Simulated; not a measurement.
Consider KBr in the rock salt structure (space group Fm-3m, No. 225).

```
KBr
1.0
    0.00000     3.35273     3.35273
    3.35273     0.00000     3.35273
    3.35273     3.35273     0.00000
K Br
1 1
Cartesian
  0.00000   0.00000   0.00000
  3.35273   3.35273   3.35273
```

Cartesian axes are those of the cell as printed.

The values are results of plane-wave PAW DFT at the PBE level (unnamed code 420 eV), without spin-orbit coupling, not measurements.

Strains are applied to the cell and any free atomic positions relax; under biaxial strain the out-of-plane vector relaxes too.

One change was made to it. Results:

The volume per atom decreases by 1.86 Å³, from 37.69 Å³ to 35.83 Å³; the energy rises by 8.2 meV/atom.

Task: What was done to the base?
(A) biaxial strain −3.00 %, plane normal [001], relaxed out of plane
(B) biaxial strain +1.50 %, plane normal [001], relaxed out of plane
(C) biaxial strain −1.00 %, plane normal [001], relaxed out of plane

Result: A, biaxial strain −3.00 %, plane normal [001], relaxed out of plane. For comparison, the energy relative to the base in the other runs: biaxial strain −1.00 %, plane normal [001], relaxed out of plane gives +0.8 meV/atom; biaxial strain +1.50 %, plane normal [001], relaxed out of plane gives +1.7 meV/atom.

Stability against distortions was not tested.
